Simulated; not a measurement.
Start of a relaxation of Cd(S,Se) alloy cell Cd8S3Se5 (wurtzite start), prepared with a machine-learned potential:

```yaml
crystal:
  lattice:
    - [8.64578, -0.00056, -0.00138]
    - [-0.00049, 7.48882, -0.00061]
    - [-0.00112, -0.00057, 7.06153]
  atoms:
    - { symbol: Cd, position: [0.00143, 0.33389, 0.99886] }
    - { symbol: Cd, position: [0.49900, 0.34534, 0.01159] }
    - { symbol: Cd, position: [0.26015, 0.82803, 0.01117] }
    - { symbol: Cd, position: [0.73939, 0.82552, 0.99658] }
    - { symbol: Cd, position: [0.26031, 0.16116, 0.49324] }
    - { symbol: Cd, position: [0.73983, 0.17352, 0.49839] }
    - { symbol: Cd, position: [0.49325, 0.66264, 0.50567] }
    - { symbol: Cd, position: [0.00954, 0.67314, 0.49386] }
    - { symbol: Se, position: [0.00209, 0.33129, 0.37818] }
    - { symbol: S, position: [0.49812, 0.33848, 0.37623] }
    - { symbol: S, position: [0.25474, 0.83413, 0.37588] }
    - { symbol: Se, position: [0.74732, 0.83271, 0.37649] }
    - { symbol: Se, position: [0.25465, 0.16374, 0.87383] }
    - { symbol: Se, position: [0.74570, 0.16653, 0.87770] }
    - { symbol: S, position: [0.49715, 0.66409, 0.87197] }
    - { symbol: Se, position: [0.00218, 0.67184, 0.87415] }
```

Method: PBE (plane waves to 420 eV, PAW). Spin–orbit coupling is left out. Its k-point mesh 3×4×4, Fermi–Dirac width 0.01 eV.

Held fixed: nothing of the cell; free forces relaxed under 0.03 eV/Å.

**Question.** What does it relax into, and how much energy is released?

**Answer.** The energy falls by 0.017 eV, and the end has space group P1.

```yaml
crystal:
  lattice:
    - [8.62769, 0.00033, -0.00003]
    - [0.00029, 7.46377, -0.00056]
    - [-0.00003, -0.00053, 7.02765]
  atoms:
    - { symbol: Cd, position: [0.00132, 0.33147, 0.99458] }
    - { symbol: Cd, position: [0.49918, 0.34442, 0.01081] }
    - { symbol: Cd, position: [0.25843, 0.82889, 0.01137] }
    - { symbol: Cd, position: [0.74140, 0.82857, 0.99540] }
    - { symbol: Cd, position: [0.25873, 0.16018, 0.49345] }
    - { symbol: Cd, position: [0.74158, 0.17443, 0.49398] }
    - { symbol: Cd, position: [0.49370, 0.66117, 0.50978] }
    - { symbol: Cd, position: [0.00821, 0.67397, 0.49395] }
    - { symbol: Se, position: [0.00332, 0.33280, 0.37534] }
    - { symbol: S, position: [0.49688, 0.33828, 0.37730] }
    - { symbol: S, position: [0.25626, 0.83194, 0.37791] }
    - { symbol: Se, position: [0.74527, 0.83222, 0.37688] }
    - { symbol: Se, position: [0.25593, 0.16347, 0.87536] }
    - { symbol: Se, position: [0.74468, 0.16851, 0.87463] }
    - { symbol: S, position: [0.49743, 0.66504, 0.87761] }
    - { symbol: Se, position: [0.00252, 0.67070, 0.87542] }
```
